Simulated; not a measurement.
**Response to strain in BeS**

Base system: BeS in the zinc blende structure (space group F-43m, No. 216).

```yaml
crystal:
  lattice:
    - [0.00000, 2.43806, 2.43806]
    - [2.43806, 0.00000, 2.43806]
    - [2.43806, 2.43806, 0.00000]
  atoms:
    - { symbol: Be, position: [0.00000, 0.00000, 0.00000] }
    - { symbol: S, position: [0.25000, 0.25000, 0.25000] }
```

Cartesian axes are those of the cell as printed.

Strains are applied to the cell and any free atomic positions relax; under biaxial strain the out-of-plane vector relaxes too.

Method: PBE (PAW; 420 eV plane waves; spin-orbit coupling left out).

Candidates:
(a) biaxial strain −1.50 %, plane normal [001], relaxed out of plane
(b) biaxial strain −1.00 %, plane normal [001], relaxed out of plane
(c) biaxial strain +3.00 %, plane normal [001], relaxed out of plane

Before the change:

```
Property    Value
--------  -------
Band gap  3.15 eV
```

### Question
Order them by band gap, highest first.

### Answer
(b) biaxial strain −1.00 %, plane normal [001], relaxed out of plane (3.04 eV), (a) biaxial strain −1.50 %, plane normal [001], relaxed out of plane (2.99 eV), (c) biaxial strain +3.00 %, plane normal [001], relaxed out of plane (2.81 eV)

Stability against distortions was not tested.
